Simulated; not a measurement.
## fluorite-type NiSi2 (0 0 1) on anatase TiO2 (0 0 1) (film strained to the substrate, started from cuts of the bulks and a machine-learned relaxation; slabs Ti7O16 and Ni4Si8, which can lie off the formulas)

A periodic stack without vacuum, fluorite-type NiSi2 (0 0 1) on anatase TiO2 (0 0 1) (film strained to the substrate, started from cuts of the bulks and a machine-learned relaxation; slabs Ti7O16 and Ni4Si8, which can lie off the formulas): substrate slab Ti7O16, film Ni4Si8, surface cells [[0, 1], [-1, 0]] and [[1, 0], [1, 1]], film strained by -1.3 and -1.3 %, outermost planes O/O and Si/Ni as cut, which need not be the usual terminations and can put a slab off its formula.

The start was prepared with a machine-learned potential, and the result is one local minimum, with the in-plane cell held and forces under 0.04 eV/Å; the film can end far from its bulk form.

Computed with PBE (plane waves to 420 eV, PAW). No spin–orbit coupling; the runs are not spin-polarised; PBE gaps are too small against experiment. Its k-point mesh 8×8×1, Fermi–Dirac width 0.05 eV.

interface area: 14.4 Å²
period: 29.67 Å
heights between the nearest atoms of the two slabs at the two interfaces: 0.64 and 0.29 Å
O–Si contacts across the interfaces within 1.22 times the sum of covalent radii: 4, mean 1.75 Å
Ni–O contacts across the interfaces within 1.22 times the sum of covalent radii: 3, mean 1.95 Å
Ni–Ti contacts across the interfaces within 1.22 times the sum of covalent radii: 2, mean 3.11 Å
Si–Ti contacts across the interfaces within 1.22 times the sum of covalent radii: 1, mean 2.95 Å
estimate of the barrier: withheld, since the two interfaces are unlike
slope of the mean potential energy in the substrate: -1.5 MV/cm × e

```yaml
crystal:
  lattice:
    - [3.79856, 0.00026, 0.08578]
    - [0.00150, 3.79674, -0.14436]
    - [0.10708, -0.89119, 29.73807]
  atoms:
    - { symbol: Ti, position: [0.64612, 0.89135, 0.07424] }
    - { symbol: Ti, position: [0.11488, 0.02148, 0.31781] }
    - { symbol: O, position: [0.69048, 0.85465, 0.00134] }
    - { symbol: O, position: [0.67380, 0.39851, 0.08746] }
    - { symbol: O, position: [0.17754, 0.88297, 0.05880] }
    - { symbol: O, position: [0.64164, 0.92657, 0.14013] }
    - { symbol: Ti, position: [0.13040, 0.47834, 0.23626] }
    - { symbol: Ti, position: [0.65061, 0.43415, 0.15454] }
    - { symbol: O, position: [0.14384, 0.44187, 0.16885] }
    - { symbol: O, position: [0.12798, 0.98599, 0.25064] }
    - { symbol: O, position: [0.63380, 0.47067, 0.22210] }
    - { symbol: O, position: [0.11774, 0.51443, 0.30394] }
    - { symbol: Ti, position: [0.59846, 0.06840, 0.39927] }
    - { symbol: O, position: [0.61189, 0.02958, 0.33242] }
    - { symbol: O, position: [0.59500, 0.57624, 0.41426] }
    - { symbol: O, position: [0.10095, 0.06087, 0.38578] }
    - { symbol: O, position: [0.58388, 0.10603, 0.46772] }
    - { symbol: Ti, position: [0.07050, 0.64491, 0.56399] }
    - { symbol: Ti, position: [0.58041, 0.61547, 0.48115] }
    - { symbol: O, position: [0.07750, 0.63682, 0.49819] }
    - { symbol: O, position: [0.14158, 0.12046, 0.58897] }
    - { symbol: O, position: [0.57064, 0.60665, 0.54811] }
    - { symbol: O, position: [0.83651, 0.60084, 0.62559] }
    - { symbol: Ni, position: [0.23187, 0.74878, 0.80552] }
    - { symbol: Ni, position: [0.73907, 0.20083, 0.71189] }
    - { symbol: Ni, position: [0.19185, 0.84897, 0.99146] }
    - { symbol: Ni, position: [0.71104, 0.29959, 0.89863] }
    - { symbol: Si, position: [0.73941, 0.72240, 0.75672] }
    - { symbol: Si, position: [0.23023, 0.22344, 0.75681] }
    - { symbol: Si, position: [0.10193, 0.26757, 0.64722] }
    - { symbol: Si, position: [0.54950, 0.69857, 0.67048] }
    - { symbol: Si, position: [0.70204, 0.82336, 0.94320] }
    - { symbol: Si, position: [0.20192, 0.32367, 0.94375] }
    - { symbol: Si, position: [0.22076, 0.27289, 0.85120] }
    - { symbol: Si, position: [0.72243, 0.77362, 0.85059] }
```
